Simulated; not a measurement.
Al interstitial started as a split pair with Si in 3C silicon carbide (the name describes the start): one set of geometries, relaxed with PBE, evaluated (PAW, plane waves to 420 eV, 500 eV under r2SCAN) with PBE, r2SCAN.

Cell and caveats: 64-site cell; 2×2×2 shifted k-points; start: split with Si; charged states image-corrected; corrections reach 2.4 eV, so highly charged states may be off by several tenths; relaxed from one start, so a lower configuration may exist; flagged in the runs: a strain field that reaches the edge of the cell.

```tsv
quantity	PBE	r2SCAN
host gap (eV)	1.37	1.72
ε(+3/+2) above the VBM (eV)	1.11	not settled
ε(+2/+1) above the VBM (eV)	not bound	not settled
```

PBE narrows the gap by 0.35 eV against r2SCAN, the highest level run.

"Not bound" means that the carrier spreads over host band states in this cell; a shallow level, bound over tens of ångströms, can't be resolved here.

The program is a quantum-chemistry and plane-wave code.
